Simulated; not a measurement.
# A computed series for BN: response to strain

Start from BN in the wurtzite structure (space group P6_3mc, No. 186).

```
CELL_PARAMETERS angstrom
      2.55452     0.00000     0.00000
     -1.27726     2.21228     0.00000
      0.00000     0.00000     4.22456
ATOMIC_POSITIONS crystal
  B  0.33333 0.66667 0.00019
  B  0.66667 0.33333 0.50019
  N  0.33333 0.66667 0.37481
  N  0.66667 0.33333 0.87481
```

Cartesian axes are those of the cell as printed.

Strains are applied to the cell and any free atomic positions relax.

Computed with an electronic-structure code, PBE, PAW, cutoff 420 eV, no spin-orbit coupling.

Notes on the quantities. energy relative to the base: free energy F.

```csv
change,hole mass,electron mass,energy relative to the base,smallest direct gap
base,–,"0.31 mₑ along c, 0.51 mₑ across (at K)",0 meV/atom,8.23 eV
uniaxial strain ε_xx = +0.60 %,"0.36 mₑ along y, 1.3 mₑ across (at Γ)","0.30 mₑ along z, 0.50 mₑ across (off the special points)",+0.6 meV/atom,…
uniaxial strain ε_xx = +1.20 %,"0.36 mₑ along y, 1.3 mₑ across (at Γ)","0.31 mₑ along z, 0.52 mₑ across (off the special points)",+2.4 meV/atom,8.12 eV
uniaxial strain ε_xx = +1.80 %,–,"0.31 mₑ along z, 0.52 mₑ across (off the special points)",+5.3 meV/atom,8.01 eV
uniaxial strain ε_xx = +2.40 %,"0.37 mₑ along y, 1.2 mₑ across (at Γ)",–,+9.4 meV/atom,7.90 eV
uniaxial strain ε_xx = +3.00 %,"1.2 mₑ along x, 0.37 mₑ along y, 0.98 mₑ along z (at Γ)","0.31 mₑ along z, 0.53 mₑ across (off the special points)",…,7.79 eV
```

Q: Some entries are withheld; estimate them.

A: 
- uniaxial strain ε_xx = +0.60 %, smallest direct gap: 8.18 eV
- uniaxial strain ε_xx = +3.00 %, energy relative to the base: +14 meV/atom

Masses are band curvatures over ±0.01 Å⁻¹ around the edge. Stability against distortions was not tested. Labels are those of the standard path for the cell's own space group.
